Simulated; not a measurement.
N on a cation site across 3 hosts. These are PBE, PAW (plane waves to 420 eV) values and carry that method's errors. Charged cells are image-corrected; levels hold to tenths of an eV, spin–orbit coupling is left out, only levels at least 0.1 eV inside the gap count (those within 0.2 eV of an edge may still be shallow), and each defect is the lowest state found from one start.

```csv
host,site at the start,"sites, k-points",gap (eV),localised charge states,levels above the VBM (eV)
4H silicon carbide,the Si(k) site,"96, 2×2×2 shifted",2.23,"+1, 0, −1",(+1/0) 1.17; (0/−1) 1.62
3C silicon carbide,the Si site,"64, 2×2×2 shifted",1.37,"+1, 0",(+1/0) 1.26
metastable 2H silicon carbide,the Si site,"96, 2×2×2 shifted",2.31,"+1, 0, −1",(+1/0) 1.08; (0/−1) 1.52
```

The lowest level as a share of the gap: metastable 2H silicon carbide: 1.08 / 2.31 = 0.47; 4H silicon carbide: 1.17 / 2.23 = 0.53; 3C silicon carbide: 1.26 / 1.37 = 0.92.
